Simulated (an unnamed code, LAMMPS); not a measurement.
## Σ113 (15 1 0) [001] symmetric tilt, annealed from start 1, in Ge (diamond structure)

Cell 43.30 × 17.28 × 26.46 Å, Ge804, 804 atoms. Prepared with Tersoff's 1989 multicomponent potential (SiCGe.tersoff) in LAMMPS: 40 ps at 1300 K, cooling over 40 ps and minimisation with the cell free along the normal, at the potential's lattice parameter; then scaled to the PBE one. 

That structure was relaxed on with PBE, support functions at accuracy medium on the grid of 370 eV in the unnamed code. Basis: localised support functions (accuracy medium) on a full density matrix. k-points: zone centre alone; occupations: Fermi-Dirac, 0.020 eV; spin polarisation not allowed. No spin-orbit coupling.

Geometry partly relaxed: the largest remaining force component is 0.045 eV/Å.

What does DFT change in the classical structure?

The energy falls by 8.4 meV an atom over 14 steps; atoms move by 0.125 Å root mean square, 0.93 Å at most.
```csv
quantity,classical minimum,after DFT steps
3-fold atoms (%),0.6,0.6
4-fold atoms (%),96.0,95.8
5-fold atoms (%),3.4,3.6
spread of bond angles (°),9.4,9.1
```
